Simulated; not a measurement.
# Response to strain in hypothetical P6_3/mmc GeS2

The parent structure is GeS2 in the 2H-MoS2 type structure (space group P6_3/mmc, No. 194; a = 3.428 Å, c = 10.622 Å; a hypothetical phase, not in the database extracts checked; layered, stacked along the Cartesian z axis). Axes: x lies along a and z along c of the hexagonal cell.

Strains are applied to the cell and any free atomic positions relax; under biaxial strain the out-of-plane vector relaxes too; under stress the whole cell relaxes.

The values are results of PBE-D3(BJ) (PAW; 420 eV plane waves; no spin-orbit coupling), earlier PAW set, not measurements.

Notes on the quantities. pressure: mean of the normal stresses, compression positive.

| variant | volume per atom | pressure |
|---|---|---|
| base | 18.01 Å³ | 0.0 GPa |
| biaxial strain −3.47 %, plane normal [001], relaxed out of plane | 17.37 Å³ | 4.1 GPa |
| biaxial strain −2.80 %, plane normal [001], relaxed out of plane | 17.40 Å³ | 3.4 GPa |
| biaxial strain −0.84 %, plane normal [001], relaxed out of plane | 17.80 Å³ | 1.0 GPa |
| biaxial strain +1.03 %, plane normal [001], relaxed out of plane | 18.28 Å³ | -1.1 GPa |
| isotropic strain +0.85 % | 18.47 Å³ | -1.6 GPa |
| isotropic strain +2.35 % | 19.31 Å³ | -4.0 GPa |
| uniaxial stress, 1 GPa compression along z | 17.90 Å³ | – |
| uniaxial stress, 3 GPa compression along z | 17.73 Å³ | – |
| tensor shear ε_yz = +0.28 % | 18.01 Å³ | 5.0 GPa |

Without a gap, meshes like the base's 16×16×5 leave anisotropic stresses uncertain by several tenths of a GPa, and small strain energies with them. Beyond what the load breaks, stability against distortions was not tested. The final runs are not spin-polarised. Under tensor shear ε_yz = +0.28 % the cell ends below the base's energy or with stress of the wrong sign: the atoms slid into a distortion or the cell is elastically unstable, so the base is not a stable minimum at this level.
